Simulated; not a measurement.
Base system: NaCl in the rock salt structure (space group Fm-3m, No. 225; a = 5.696 Å). Axes: x, y, z lie along the cube axes.

Computed with an electronic-structure code, PBE, PAW, cutoff 420 eV, spin-orbit coupling left out.

Before the change:

The electron mass is 0.40 mₑ (at Γ).

Perturbation: biaxial strain +1.50 %, plane normal [001], relaxed out of plane (Cartesian); in-plane vectors clamped, the third vector and the atoms free.

What happens to the in-plane stress, ratio −ε⊥/ε∥ and electron mass?

The mean in-plane stress (compression positive) is -0.7 GPa; the ratio −ε⊥/ε∥ comes out as 0.49; the electron mass goes from 0.40 mₑ (at Γ) to 0.41 mₑ (at Γ).

The levels and masses belong to the bands next to the band gap. Effective masses come from finite differences of ±0.01 Å⁻¹. Stability against distortions was not tested.
